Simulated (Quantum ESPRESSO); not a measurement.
Short convergence ladders for Cd (P-3m1, 2 atoms in the cell)

```
Cd
1.0
    1.48553    -2.57301     0.00000
    1.48553     2.57301     0.00000
    0.00000     0.00000     5.60314
Cd
2
Direct
  0.33333   0.66667   0.25892
  0.66667   0.33333   0.75000
```

Base method: PBE, SSSP 1.1.2 efficiency (PBE) pseudopotentials (plane waves; Quantum ESPRESSO 7.5).

Base settings: ecutwfc = 45 Ry; ecutrho = 360 Ry; occupations = smearing; smearing = gaussian; degauss = 0.0073499 Ry; potentials = {Cd: Cd.pbe-dn-rrkjus_psl.0.3.1.UPF}; K_POINTS = automatic 5 5 2 0 0 0; conv_thr = 1e-09 Ry; mixing_beta = 0.7.

The count of work is k-points × plane waves × bands × iterations; it is no time. Core times come from one kind of shared machine, to one figure; runs under 30 s give none.

**The cutoff for other potential files**

Level: DFT, PBE, plane waves, PSlibrary ultrasoft (PBE) pseudopotentials.

In this ladder: pseudopotentials = {Cd: Cd.pbe-n-rrkjus_psl.1.0.0.UPF}. Moved along: ecutrho.

The second cell is the first with its lattice scaled by 0.98.

The mesh stays at the base's, so the ladder's end is converged at best in this setting alone.

Only quantities that move along the ladder and can be compared are tabulated.

| ecutwfc | free energy less the last step's (meV/atom) | energy of the compressed cell less the first (meV/atom) | pressure (GPa) | largest difference of a force vector from the last step's (eV/Å) | count of work / last | core time / last (rough) |
|---|---|---|---|---|---|---|
| 20 Ry | 29854.14 | -802.27 | -1067.12 | 0.980 | 0.12 | – |
| 25 Ry | 4399.47 | -38.40 | -216.68 | 0.038 | 0.14 | – |
| 31 Ry | 346.17 | 42.67 | -18.17 | 0.013 | 0.18 | – |
| 38 Ry | 104.49 | 49.81 | 3.99 | 0.006 | 0.28 | – |
| 45 Ry | 75.17 | 49.75 | 2.19 | 0.001 | 0.39 | – |
| 54 Ry | 18.13 | 49.95 | 3.07 | 0.000 | 0.44 | 0.5 |
| 68 Ry | 8.28 | 49.83 | 3.91 | 0.000 | 0.66 | 0.7 |
| 90 Ry | 0.00 | 49.85 | 3.97 | 0.000 | 1.0 | 1 |

Coarsest ecutwfc that holds the pressure within 0.5 GPa of the last step, with all finer ones: 68 Ry; the step before is off by 0.90 GPa.

Coarsest ecutwfc that holds the free energy within 5 meV/atom: not settled: the last two steps still differ by 8.3 meV/atom, over half the tolerance, so the ladder does not show it.

Coarsest ecutwfc that holds the forces within 0.02 eV/Å of the last step, with all finer ones: 31 Ry, at 0.18 of the last step's count of work; the step before is off by 0.038 eV/Å.

At the lowest cutoff the pressure lies 1070 GPa under the last step's, the usual sign of Pulay stress in an incomplete plane-wave basis.

**The density cutoff**

The mesh stays at the base's, so the ladder's end is converged at best in this setting alone.

Only quantities that move along the ladder and can be compared are tabulated.

| ecutrho | free energy less the last step's (meV/atom) | pressure (GPa) |
|---|---|---|
| 90 Ry | -3.71 | 2.12 |
| 135 Ry | -0.64 | 2.20 |
| 180 Ry | -0.59 | 2.22 |
| 225 Ry | -0.40 | 2.18 |
| 270 Ry | -0.11 | 2.17 |
| 360 Ry | -0.04 | 2.17 |
| 450 Ry | -0.01 | 2.17 |
| 540 Ry | 0.00 | 2.17 |
| 720 Ry | 0.00 | 2.17 |

Coarsest ecutrho that holds the free energy within 2 meV/atom of the last step, with all finer ones: 135 Ry; the step before is off by 3.7 meV/atom.

On the base run: the starting cell has typed, rounded lattice constants, without a prior relaxation at this level. Its lattice was rescaled by up to half a per cent. One atom was moved a little off its site on purpose. Without a gap this mesh is coarse (it stands for a supercell whose shortest vector is 11 Å).
